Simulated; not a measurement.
The reference is GaN in the zinc blende structure (space group F-43m, No. 216; a = 4.549 Å). Axes: x, y, z lie along the cube axes.

Modification: uniaxial strain ε_zz = +2.00 %, all other strain components held at zero, atoms relaxed at fixed cell.

Level of theory: PBE (PAW, no spin-orbit coupling).

Give the band edges at the high-symmetry points of the new zone, measured from its valence-band maximum.


| point | valence edge (eV) | conduction edge (eV) |
|---|---|---|
| Γ | 0.00 | 1.38 |
| X | -2.62 | 3.27 |
| P | -3.44 | 6.00 |
| N | -0.87 | 4.28 |
| M | -2.47 | 3.39 |
| S | -1.94 | 5.09 |
| S₀ | -1.94 | 5.09 |
| R | -3.44 | 6.11 |
| G | -3.44 | 6.11 |

The gap is 1.38 eV, direct at Γ.

No phonon test of stability was made. This is not the structure that GaN has at room temperature and ambient pressure. Labels are those of the standard path for the cell's own space group.
